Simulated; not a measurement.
We consider GeIr (Pnma, No. 62), described by PBE-D4 (plane waves, PAW).

Settings: plane-wave cutoff 500 eV, 8×12×6 k mesh (along the axes of the cell as run), Fermi–Dirac smearing 0.05 eV, no spin polarisation, scalar-relativistic PAW data made under PBE.

Computed at the level's own relaxed cell.

### Question
Estimate the volume per atom that the calculation returns.

### Answer

* **volume per atom**: 15.49 Å³/atom

The run finds no gap.

Spin–orbit coupling is not included.

Static lattice: no zero-point or thermal effects.
